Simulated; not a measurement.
Functionals compared on the (110) surface of rutile RuO2 in its 1x1 cell (cut with top plane O, bottom plane O), outermost plane spacing 1.24 Å in the ideal cut, in the program (plane waves, PAW). The structure was relaxed with PBE; the other rows are single points on it, each with its references at the same level. Cutoff 420 eV (500 eV for r2SCAN).

Set-up: 24 atoms, O16Ru8, 12.1 Å thick at the start; mesh 12x6x1; 0.1 eV smearing; dipole correction on; all atoms relaxed; start symmetry kept, larger cells not searched; no spin, no spin-orbit, no U. These notes are the PBE run's.

```csv
functional,surface energy (J/m²),work function of the top face (eV),rough cost of the single point
PBE,1.08,5.46,–
LDA,1.53,5.84,about 2.1 core-minutes (a rough figure)
PBEsol,1.29,5.53,around 2.1 core-minutes (rough)
RPBE,0.86,5.32,very roughly 120 core-seconds
r2SCAN,1.38,5.65,roughly 4 core-minutes
```

The program is a quantum-chemistry and plane-wave code.
